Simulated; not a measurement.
## Alloy series in Ca

Take Ca in the fcc (Cu type) structure (space group Fm-3m, No. 225) as the base.

Ca is taken in the cubic space group Fm-3m (No. 225), the fcc (Cu type) structure, Pearson symbol cF4. Cell: a = 5.4552 Å, b = 5.4552 Å, c = 5.4552 Å, α = 90.00°, β = 90.00°, γ = 90.00°. Ca on 4a is coordinated by 12 Ca at 3.857 Å (cuboctahedral). (Neighbours: up to the widest gap in distance over summed covalent radii, below 1.35, at either atom.)
(The calculation used a cell of 1 atom; values per cell refer to that cell.)

The other end (x = 1) is Ti in the fcc (Cu type) structure (space group Fm-3m, No. 225; a model cell): 16.68 Å³/atom, gap zero; this end may not be an ambient phase.

Ti replaces a fraction x of Ca; each row is one arrangement (x, atoms in the cell, starting space group or random), fully relaxed.

Levels (PAW): PBEsol (420 eV, no spin-orbit coupling); r2SCAN (500 eV, no spin-orbit coupling).

Pressures by level, all at the geometries relaxed with PBEsol:

```json
[
 {"case": "base", "PBEsol": "0.0 GPa", "r2SCAN": "1.2 GPa"},
 {"case": "x(Ti) = 0.25, 4 atoms, P4/mmm", "PBEsol": "0.0 GPa", "r2SCAN": "1.7 GPa"},
 {"case": "x(Ti) = 0.5, 4 atoms, C2/m", "PBEsol": "0.0 GPa", "r2SCAN": "?"},
 {"case": "x(Ti) = 0.5, 4 atoms, I4_1/amd", "PBEsol": "0.0 GPa", "r2SCAN": "?"},
 {"case": "x(Ti) = 0.75, 4 atoms, P4/mmm", "PBEsol": "0.0 GPa", "r2SCAN": "?"}
]
```

Question: Complete the table.

Answer: 
- x(Ti) = 0.5, 4 atoms, C2/m, r2SCAN: 1.9 GPa
- x(Ti) = 0.5, 4 atoms, I4_1/amd, r2SCAN: 2.4 GPa
- x(Ti) = 0.75, 4 atoms, P4/mmm, r2SCAN: 3.1 GPa

Single points use the geometry relaxed with PBEsol. Their cutoffs differ, which shifts pressures a little. These are small ordered cells, not random alloys; other orderings at the same x differ. Whether these cells are dynamically stable was not tested. All final runs are without spin polarisation. Ca3Ti, CaTi and CaTi3 have a high density of states at the Fermi level and may be magnetic at this level. Under x(Ti) = 0.5, 4 atoms, C2/m the cell changed shape so far that it is another structure. This is not the structure that Ti has at room temperature and ambient pressure.
